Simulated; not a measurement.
A computed series for hypothetical P4_2/mnm MgO: response to strain

The parent structure is MgO (space group P4_2/mnm, No. 136; a hypothetical phase, not in the database extracts checked).

```yaml
crystal:
  lattice:
    - [5.56514, 0.00000, 0.00000]
    - [0.00000, 5.56514, 0.00000]
    - [0.00000, 0.00000, 3.29250]
  atoms:
    - { symbol: Mg, position: [0.32098, 0.67902, 0.00000] }
    - { symbol: Mg, position: [0.67902, 0.32098, 0.00000] }
    - { symbol: Mg, position: [0.82098, 0.82098, 0.50000] }
    - { symbol: Mg, position: [0.17902, 0.17902, 0.50000] }
    - { symbol: O, position: [0.31675, 0.31675, 0.00000] }
    - { symbol: O, position: [0.68325, 0.68325, 0.00000] }
    - { symbol: O, position: [0.18325, 0.81675, 0.50000] }
    - { symbol: O, position: [0.81675, 0.18325, 0.50000] }
```

Cartesian axes are those of the cell as printed.

Strains are applied to the cell and any free atomic positions relax.

Levels (PAW): PBE (420 eV, no spin-orbit coupling); PBEsol (420 eV, spin-orbit coupling left out).

The base cell above is that of PBE; each level relaxes its own structures.

Notes on the quantities. energy relative to the base: free energy F.

| case | energy relative to the base, PBE | energy relative to the base, PBEsol |
|---|---|---|
| isotropic strain −1.76 % | +13 meV/atom | +13 meV/atom |
| uniaxial strain ε_xx = +1.04 % | +0.5 meV/atom | … |
| uniaxial strain ε_xx = +1.13 % | +0.6 meV/atom | … |
| uniaxial strain ε_zz = −0.82 % | +0.5 meV/atom | +0.5 meV/atom |

Q: Some entries are withheld; estimate them.

A: 
- uniaxial strain ε_xx = +1.04 %, energy relative to the base, PBEsol: +0.5 meV/atom
- uniaxial strain ε_xx = +1.13 %, energy relative to the base, PBEsol: +0.6 meV/atom

The two levels differ by at most about 0.3 meV/atom. They put the cases in the same order.

No phonon test of stability was made.
